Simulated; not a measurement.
## (CaO)13/(CdO)3 rock salt (001) superlattice on CdO

A (001) superlattice of 13 layers of CaO and 3 of CdO (both in the rock salt type), in-plane lattice that of CdO; the cell holds Ca13O16Cd3.

Calculation: PBE (plane waves to 420 eV, PAW). No spin–orbit coupling; PBE gaps are too small against experiment. Its k-point mesh 9×9×1, Fermi–Dirac width 0.01 eV.

| Quantity | Result |
|---|---|
| period | 38.77 Å |
| in-plane lattice vector | 3.371 Å |
| strain of bulk CaO held on this lattice, in plane and along the normal | -1.32 %, then +0.77 % |
| PBE gap of the superlattice over the mesh and listed points off it | 0.90 eV |

```
CELL_PARAMETERS angstrom
      3.37113     0.00000     0.00000
      0.00000     3.37113     0.00000
      0.00000     0.00000    38.77224
ATOMIC_POSITIONS crystal
  Ca 0.00000 0.00000 0.99922
  O  0.50000 0.50000 0.00055
  Ca 0.50000 0.50000 0.06268
  O  0.00000 0.00000 0.06258
  Ca 0.00000 0.00000 0.12542
  O  0.50000 0.50000 0.12543
  Ca 0.50000 0.50000 0.18818
  O  0.00000 0.00000 0.18819
  Ca 0.00000 0.00000 0.25096
  O  0.50000 0.50000 0.25095
  Ca 0.50000 0.50000 0.31371
  O  0.00000 0.00000 0.31372
  Ca 0.00000 0.00000 0.37647
  O  0.50000 0.50000 0.37647
  Ca 0.50000 0.50000 0.43924
  O  0.00000 0.00000 0.43923
  Ca 0.00000 0.00000 0.50199
  O  0.50000 0.50000 0.50200
  Ca 0.50000 0.50000 0.56477
  O  0.00000 0.00000 0.56476
  Ca 0.00000 0.00000 0.62753
  O  0.50000 0.50000 0.62752
  Ca 0.50000 0.50000 0.69027
  O  0.00000 0.00000 0.69037
  Ca 0.00000 0.00000 0.75373
  O  0.50000 0.50000 0.75240
  Cd 0.50000 0.50000 0.81519
  O  0.00000 0.00000 0.81513
  Cd 0.00000 0.00000 0.87647
  O  0.50000 0.50000 0.87647
  Cd 0.50000 0.50000 0.93776
  O  0.00000 0.00000 0.93782
```
